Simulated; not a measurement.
## Worked sum: formation energy of SnO (P4/nmm) from the elements

We look at the formation energy of SnO (P4/nmm) from the elements. Reaction: Sn (white tin) + 1/2 O2 (gas) → SnO (P4/nmm). The sign is products less reactants. The value is per atom of the solid.

SnO (P4/nmm), 4 atoms in the cell. Conventional cell: a = b = 3.836 Å, c = 4.758 Å, α = β = γ = 90.00°.

Setting: static, neutral cells (PAW) whose structures rest at the PBE+D3(BJ) level. The program runs with its PAW set soft_1. Other levels take these structures. The lattices are those relaxed with PBE+D3(BJ), so at other levels the solids can be strained, which adds to the spread. A dispersion term (D3(BJ), or D4 for r2SCAN) was computed beside these levels and is taken off wherever the name lacks it. Space groups of crystals are read within 0.01 Å. Spin-orbit coupling is left out.

Total energies of the cells in eV, at zero smearing width. They compare only within one column; the weights balance every element.

```
cell            atoms  weight           PBE        PBEsol
--------------  -----  ------  ------------  ------------
SnO (P4/nmm)        4      +1  -13183.54051  -13021.56690
Sn (white tin)      2      −1  -12048.48180  -11899.70303
O2 (gas)            2      −1   -1129.95062   -1116.58054
```

PBE: (-13183.54051) − (-12048.48180) − (-1129.95062) = -5.108 eV; dividing by 4 atoms gives -1.28 eV/atom.

PBEsol: (-13021.56690) − (-11899.70303) − (-1116.58054) = -5.283 eV; dividing by 4 atoms gives -1.32 eV/atom.

What follows from the PBE value: A formula unit of SnO has 2 atoms, so it forms with -1.2770 × 2 = -2.554 eV, or -246.4 kJ/mol at 96.485 kJ/mol per eV.
